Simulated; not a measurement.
We look at the formation energy of HfO2 (fluorite, Fm-3m) from the elements. Reaction: Hf (hcp) + O2 (gas) → HfO2 (fluorite). The sign is products less reactants. The value is per atom of the solid. Fluorite is the high-temperature phase of HfO2, held here by its symmetry; at room temperature the stable phase is monoclinic (baddeleyite), which lies lower in energy.

HfO2 (fluorite, Fm-3m), 3 atoms in the cell, k-point mesh 12×12×12 on the run's own vectors.
```
CELL_PARAMETERS angstrom
      0.00000     2.54905     2.54905
      2.54905     0.00000     2.54905
      2.54905     2.54905     0.00000
ATOMIC_POSITIONS crystal
  Hf 0.00000 0.00000 0.00000
  O  0.75000 0.75000 0.75000
  O  0.25000 0.25000 0.25000
```

Hf (hcp, P6₃/mmc), 2 atoms in the cell, k-point mesh 24×24×12 on the run's own vectors. Conventional cell: a = b = 3.2044 Å, c = 5.0722 Å, α = β = 90.00°, γ = 120.00°.

An isolated O2 molecule (triplet) in a box of 11 × 11 × 13 Å.

Computed with an electronic-structure code (plane waves, PAW), its PAW set soft_1, cutoff 420 eV. The structures are at rest with PBE; other levels are single points on them. HSE06 runs on coarser k-point meshes, mended by the PBE difference between the two meshes. Some cells are metallic or hold partly filled levels, where a hybrid on a coarse mesh is less sure. Neutral cells; Fermi-Dirac smearing of at most 0.10 eV in the solids, energies taken to zero width. The lattices are those relaxed with PBE, so at other levels the solids can be strained, which adds to the spread. A dispersion term (D3(BJ), or D4 for r2SCAN) was computed beside these levels and is taken off wherever the name lacks it. Space groups of crystals are read within 0.01 Å. Static lattices, no vibrational contributions. The runs are scalar-relativistic, without spin-orbit coupling.

**Question.** What is the computed value (PBE)?

**Answer.** -3.37 eV/atom, for Hf (hcp) + O2 (gas) → HfO2 (fluorite).

**Question.** What do the other levels give, and how wide is the spread?

**Answer.** 
| Functional | value (eV/atom) | less PBE |
|---|---|---|
| HSE06 | -3.56 | -0.19 |

The levels shown span 0.19 eV/atom, from HSE06 (-3.56) to PBE (-3.37).

The program is a first-principles code.
